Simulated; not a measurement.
## SnO2, response to strain

Take SnO2 in the rutile structure (space group P4_2/mnm, No. 136; a = 4.769 Å, c = 3.212 Å) as the base. Axes: x, y, z lie along a, b, c of the conventional cell.

Strains are applied to the cell and any free atomic positions relax; under biaxial strain the out-of-plane vector relaxes too.

Method: PBEsol (PAW; 420 eV plane waves; without spin-orbit coupling).

Candidates:
(a) biaxial strain −1.20 %, plane normal [001], relaxed out of plane
(b) biaxial strain −3.00 %, plane normal [001], relaxed out of plane
(c) biaxial strain −2.40 %, plane normal [001], relaxed out of plane

Notes on the quantities. in-plane stress: mean in-plane stress (compression positive).

Problem. Order them by in-plane stress, highest first.

Solution. (b) biaxial strain −3.00 %, plane normal [001], relaxed out of plane (+9.5 GPa), (c) biaxial strain −2.40 %, plane normal [001], relaxed out of plane (+7.5 GPa), (a) biaxial strain −1.20 %, plane normal [001], relaxed out of plane (+3.6 GPa)

Whether these cells are dynamically stable was not tested.
